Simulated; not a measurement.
The slab is beta-cristobalite SiO2(111) with single silanols, 2x2 cell, lowest Si atoms H-capped and held; cell 10.3 x 10.3 Å at 60°; in-plane lattice constant set by hand; about 7 Å thick over the host's atoms, 24 atoms held. These are PBE-D3(BJ) (plane waves to 420 eV, PAW) values and carry that method's errors. Sampling: 1x1x1 k points. The slab states were run without spin polarisation. No spin-orbit coupling. Slab thickness, cell and mesh are as stated and are not converged limits. All energies are electronic energies at 0 K, without vibrations. Each state was relaxed from one prepared geometry.

End state of this step: H2O attacks the fragment of SnMe4 (twice exchanged) and alkane forms. Atoms near the product:

```csv
atom,x (Å),y (Å),z (Å)
Si(4),12.051,4.073,7.550
O(28),10.685,4.971,7.516
O(48),15.458,7.929,9.051
O(52),12.612,4.090,9.097
H(53),12.633,3.228,9.537
O(54),9.863,8.611,9.303
H(55),10.628,8.139,9.669
Sn(a0),16.554,6.518,10.021
C(a9),11.657,6.804,11.290
H(a10),12.238,7.681,10.972
H(a11),10.638,7.094,11.574
H(a12),12.152,6.370,12.166
C(a13),15.170,5.570,11.327
H(a14),14.794,6.309,12.039
H(a15),14.353,5.180,10.710
H(a16),15.688,4.756,11.843
O(c0),17.949,7.602,10.869
H(c1),11.632,6.053,10.491
H(c2),18.643,7.927,10.254
```

Q: What energy does it take to move CH4 into the gas, one a cell, with the surface relaxed behind it, and what are its closest contacts before it leaves?

A: 0.20 eV. Its closest contacts to the rest of the cell: H(a10)...H(55) 2.12 Å, H(a11)...H(55) 2.17 Å, C(a9)...H(55) 2.34 Å.

Here SnMe4 is tetramethyltin. The cristobalite slab is an idealised model of a hydroxylated silica surface, not a relaxed bulk phase.
